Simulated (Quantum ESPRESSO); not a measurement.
# Short convergence ladders for PbTiO3 (P4mm, 5 atoms in the cell)

```
CELL_PARAMETERS angstrom
      3.88830     0.00000     0.00000
      0.00000     3.88830     0.00000
      0.00000     0.00000     4.13755
ATOMIC_POSITIONS crystal
  Ti 0.50000 0.50000 0.55008
  Pb 0.00000 0.00000 0.00000
  O  0.50000 0.50000 0.11200
  O  0.00000 0.50000 0.61200
  O  0.50000 0.00000 0.61200
```

Base method: PBE, SSSP 1.1.2 efficiency (PBE) pseudopotentials (plane waves; Quantum ESPRESSO 7.5).

Base settings: ecutwfc = 55 Ry; ecutrho = 440 Ry; occupations = smearing; smearing = fermi-dirac; degauss = 0.00147 Ry; K_POINTS = automatic 3 3 2 0 0 0; conv_thr = 1e-10 Ry; mixing_beta = 0.4.

The count of work is k-points × plane waves × bands × iterations; it is no time. Core times come from one kind of shared machine, to one figure; runs under 30 s give none.

**The plane-wave cutoff**

Moved along: ecutrho.

The second cell is the first with its lattice scaled by 0.98.

The mesh stays at the base's, so the ladder's end is converged at best in this setting alone.

Only quantities that move along the ladder and can be compared are tabulated; the gap is left out on so coarse a mesh.

```tsv
ecutwfc	free energy less the last step's (meV/atom)	energy of the compressed cell less the first (meV/atom)	pressure (GPa)	largest difference of a force vector from the last step's (eV/Å)	count of work / last	core time / last (rough)
19 Ry	6730.03	70.77	-218.20	0.941	0.060	–
25 Ry	1787.38	129.96	-80.17	0.174	0.091	–
30 Ry	545.42	71.22	-28.00	0.113	0.13	–
38 Ry	62.13	60.32	0.79	0.026	0.20	0.2
55 Ry	13.49	56.83	5.96	0.005	0.48	0.5
110 Ry	0.00	56.65	6.12	0.000	1.0	1
```

Coarsest ecutwfc that holds the free energy within 5 meV/atom: not settled: the last two steps still differ by 13 meV/atom, over half the tolerance, so the ladder does not show it.

Coarsest ecutwfc that holds the energy of the compressed cell less the first within 0.5 meV/atom of the last step, with all finer ones: 55 Ry; the step before is off by 3.7 meV/atom.

Coarsest ecutwfc that holds the pressure within 0.5 GPa of the last step, with all finer ones: 55 Ry; the step before is off by 5.3 GPa.

At the lowest cutoff the pressure lies 224 GPa under the last step's, the usual sign of Pulay stress in an incomplete plane-wave basis.

**The cutoff for other potential files**

Level: DFT, PBE, plane waves, SSSP 1.1.2 precision (PBE) pseudopotentials.

Moved along: ecutrho.

The mesh stays at the base's, so the ladder's end is converged at best in this setting alone.

Only quantities that move along the ladder and can be compared are tabulated; the gap is left out on so coarse a mesh.

| ecutwfc | free energy less the last step's (meV/atom) | pressure (GPa) | largest difference of a force vector from the last step's (eV/Å) | count of work / last | core time / last (rough) |
|---|---|---|---|---|---|
| 29 Ry | 702.55 | -35.46 | 0.157 | 0.11 | – |
| 46 Ry | 17.36 | 5.98 | 0.012 | 0.24 | 0.2 |
| 65 Ry | 7.83 | 5.85 | 0.001 | 0.35 | 0.3 |
| 98 Ry | 1.24 | 6.15 | 0.000 | 0.75 | 0.7 |
| 130 Ry | 0.00 | 6.16 | 0.000 | 1.0 | 1 |

Coarsest ecutwfc that holds the forces within 0.005 eV/Å of the last step, with all finer ones: 65 Ry, at 0.35 of the last step's count of work and about 0.3 of the last step's time; the step before is off by 0.012 eV/Å.

Coarsest ecutwfc that holds the pressure within 1 GPa of the last step, with all finer ones: 46 Ry, at 0.24 of the last step's count of work and about 0.2 of the last step's time; the step before is off by 42 GPa.

Coarsest ecutwfc that holds the free energy within 5 meV/atom of the last step, with all finer ones: 98 Ry; the step before is off by 7.8 meV/atom.

At the lowest cutoff the pressure lies 41.6 GPa under the last step's, the usual sign of Pulay stress in an incomplete plane-wave basis.

**The relaxed cell against the cutoff**

On PbTiO3 (P4mm, 5 atoms in the cell): atoms on their sites.

In this ladder: calculation = vc-relax; tprnfor = default; tstress = default. Moved along: ecutrho.

The mesh stays at the base's, so the ladder's end is converged at best in this setting alone.

Only quantities that move along the ladder and can be compared are tabulated; the gap is left out on so coarse a mesh.

```csv
ecutwfc,relaxed volume (Å³/atom),relaxation steps,core time / last (rough)
28 Ry,10.867,11,0.1
38 Ry,12.608,7,0.1
55 Ry,14.054,13,0.5
110 Ry,14.183,13,1
```

Coarsest ecutwfc that holds the relaxed volume within 0.071 Å³/atom: not settled: the last two steps still differ by 0.13 Å³/atom, over half the tolerance, so the ladder does not show it.

At the lowest cutoff the cell relaxes to a volume 23 % smaller than at the highest.

On the base run: the starting cell has typed, rounded lattice constants, without a prior relaxation at this level. Its lattice was rescaled by up to half a per cent. One atom was moved a little off its site on purpose. In the base run, forces exceed 1 eV/Å. The mesh is very coarse (it stands for a supercell whose shortest vector is 8 Å): a converged loop gives no converged values here.
